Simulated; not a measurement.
Results of PBEsol (plane waves, PAW) for NiAs-type NiAs.

Total energies, extrapolated to zero smearing (they compare only within this program, potentials and cutoff):

Magnetic elements are taken in their magnetic phases.

```tsv
system	energy (eV/atom)
NiAs-type NiAs, relaxed	-5309.3293
fcc Ni	-5804.9745
rhombohedral A7 As	-4813.0222
```

Task: Work out the formation enthalpy per atom.

Result: ΔH_f ≈ ΔE = -5309.3293 − [1 × (-5804.9745) + 1 × (-4813.0222)]/2 = -0.331 eV/atom (0 K, no vibrations). The reference value is -0.373 eV/atom (measured, 298 K, copied from a table, unchecked, not corrected to a static lattice; as tabulated in Wang et al. (2021), doi:10.1038/s41598-021-94550-5), a difference of +0.042 eV/atom.

The PAW data were made under PBE.
